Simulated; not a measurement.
(GaP)4/(InP)5 zinc blende (111) superlattice on InP, space group P3m1.

```xyz
18
Lattice="4.2144 0.0000 0.0000 -2.1072 3.6497 0.0000 0.0000 0.0000 29.5477" Properties=species:S:1:pos:R:3 pbc="T T T"
Ga     0.0000     0.0000    -0.1491
P      0.0000     0.0000     2.2419
Ga     0.0000     2.4332     2.9390
P      0.0000     2.4332     5.3307
Ga     2.1072     1.2166     6.0286
P      2.1072     1.2166     8.4203
Ga     0.0000     0.0000     9.1169
P      0.0000     0.0000    11.5016
In     0.0000     2.4332    12.3622
P      0.0000     2.4332    14.9359
In     2.1072     1.2166    15.8014
P      2.1072     1.2166    18.3751
In     0.0000     0.0000    19.2416
P      0.0000     0.0000    21.8153
In     0.0000     2.4332    22.6810
P      0.0000     2.4332    25.2541
In     2.1072     1.2166    26.1206
P      2.1072     1.2166    28.7047
```

The numbers are results of PBE (plane waves to 420 eV, PAW), not measurements. Spin–orbit coupling is left out; PBE gaps are too small against experiment. Its k-point mesh 9×9×1, Fermi–Dirac width 0.01 eV.

List the levels next to the gap at Γ of this cell's own (folded) zone, from the top of the valence band (the table ends after a fixed count of bands, which can cut a degenerate set).


```tsv
band	E − E_v (eV)
v4	-0.211
v3	-0.015
v2	-0.015
v1	0.000
c1	0.274
c2	0.352
c3	0.652
c4	0.926
```
